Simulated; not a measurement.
Sc-slab (√3×√3) on WS2 (√3×√3), started at antiparallel, shifted by (2/3,1/3) (WS2 trigonal-prismatic (1H); with S of the lower layer towards Sc of the upper; layers strained to one cell); the local minimum reached from a spacing of 2.9 Å, and another start can end elsewhere

Level of theory: PBE+D3(BJ) (plane waves to 420 eV, PAW). Scalar-relativistic, without spin–orbit coupling; with elements this heavy it can move edges by tenths of an eV. Its k-point mesh 9×9×1, Fermi–Dirac width 0.05 eV. A dipole correction is on.

gap between facing atomic planes: 1.79 Å
step of the vacuum level across the stack (top less bottom): -0.57 eV
in-plane strain of Sc-slab against the same thin slab relaxed alone: -2.4 %
interaction energy of the frozen layers: -176.8 meV/Å²
interaction energy without the D3 term at this geometry: -109.9 meV/Å²
work functions of the lower and upper faces: 4.26 and 3.69 eV
estimate of the barrier from a rigid shift of the sheet's edges: withheld, since binding this strong or this close can mix the sheet's bands with the metal's
work function of the Sc slab alone, frozen as in the stack, on the face that meets WS2 there: 3.75 eV
electron barrier by the Schottky–Mott rule, from the layers frozen as in the stack: -0.08 eV

```
CELL_PARAMETERS angstrom
      5.47217     0.00000     0.00000
     -2.73608     4.73904     0.00000
      0.00000     0.00000    31.69000
ATOMIC_POSITIONS crystal
  S  0.33333 0.00000 0.29990
  S  0.66667 0.66667 0.29990
  S  0.00000 0.33333 0.29990
  W  0.33333 0.33333 0.34912
  W  0.66667 0.00000 0.34912
  W  0.00000 0.66667 0.34912
  S  0.33333 0.00000 0.40226
  S  0.66667 0.66667 0.40226
  S  0.00000 0.33333 0.40226
  Sc 0.00000 0.66667 0.45888
  Sc 0.33333 0.33333 0.45888
  Sc 0.66667 0.00000 0.45888
  Sc 0.00000 0.00000 0.54192
  Sc 0.33333 0.66667 0.54192
  Sc 0.66667 0.33333 0.54192
  Sc 0.00000 0.66667 0.62444
  Sc 0.33333 0.33333 0.62444
  Sc 0.66667 0.00000 0.62444
  Sc 0.00000 0.00000 0.70532
  Sc 0.33333 0.66667 0.70532
  Sc 0.66667 0.33333 0.70532
```
